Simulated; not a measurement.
The slab is Si(100) 2x1 dimer surface, one row of 4 dimers, 5 layers, bottom layer H-capped and fixed, every top atom capped by H; cell 7.7 x 15.3 Å; about 5 Å thick over the host's atoms, 24 atoms held; the lower dihydride is canted and the layers over it are shifted sideways by a few tenths of an Å, alike in all states. These are PBE-D3(BJ) (plane waves to 420 eV, PAW) values and carry that method's errors. Sampling: 2x1x1 k points. The slab states were run without spin polarisation. No Hubbard U. Slab thickness, cell and mesh are as stated and are not converged limits. No zero-point or entropy terms are included. Each state was relaxed from one prepared geometry.

One TiCl4 a cell is brought to Si(100)-2x1:H. Relaxed result near the molecule:

```
atom    x (Å)   y (Å)   z (Å)
------  -----  ------  ------
H(30)   8.813   4.439   9.012
H(31)   4.598   4.434   9.010
H(60)   4.546   8.285   8.980
H(61)   8.898   8.295   9.016
H(62)   8.810  12.148   9.010
H(63)   4.592  12.159   9.014
Ti(a0)  6.217   8.293  10.989
Cl(a1)  4.197   8.292  11.830
Cl(a2)  7.606   8.291  12.672
Cl(a3)  6.639  10.134   9.874
Cl(a4)  6.645   6.458   9.865
```

Q: What is the adsorption energy against the free TiCl4 and the slab before, and how much of it is dispersion?

A: -0.45 eV (negative: bound); the D3 term gives -0.61 eV of it. Its closest contacts to the rest of the cell: Ti(a0)...H(60) 2.61 Å, Cl(a1)...H(60) 2.87 Å, Cl(a4)...H(60) 2.92 Å.
